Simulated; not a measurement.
Adsorption energy and surface dipole of Cl on the 1x1 (10-10) surface of wurtzite ZnO (cut with top plane O + Zn), one in a 2x1 cell, started at the site 'hollow O-O-Zn-Zn-Zn', worked from the runs' numbers; total energies count from the potentials' own zero.

Host crystal: wurtzite ZnO, with a band gap (PBE, scalar-relativistic without spin-orbit coupling).

These are PBE (plane waves to 420 eV, PAW) values and carry that method's errors.

Slab: 33 atoms, 9.4 Å thick at the start under the adsorbate (thin: gaps and levels are the slab's own); k 3x4x1, smearing 0.01 eV, dipole-corrected; 16 atoms held, the rest relaxed; symmetry of the start imposed; spin-polarised, ending with about 0.7 μB a cell, a value that depends on the mesh; orders that need a larger cell were not tried, no spin-orbit, no U, no dispersion correction. The slab shows no gap over 0.04 eV on its mesh. At the end it is bonded to 2 Zn. In PBE it is, or lies within 0.03 eV of, the lowest of the starts that converged.

| quantity | value |
|---|---|
| slab with the adsorbate | -63265.679 eV |
| clean slab, same cell and mesh | -62185.886 eV |
| reference, ½ Cl2(g) | -1079.444 eV |
| area of the cell | 34.72 Å² |
| change of the step from the bottom to the top vacuum level | 1.345 eV |

What is the adsorption energy against this reference?

E(slab + adsorbate) − E(slab) − E(reference) = -0.35 eV, so in this state the adsorbate is more stable than in the reference, at a coverage of 2.88 a nm².

What dipole does adsorption add to the slab along the outward normal (Helmholtz relation, ε₀ = 0.005526 e/(V·Å))?

p = −ε₀·A·ΔV = -0.258 e·Å = -1.24 D; its negative end points to the vacuum, which raises the vacuum level.
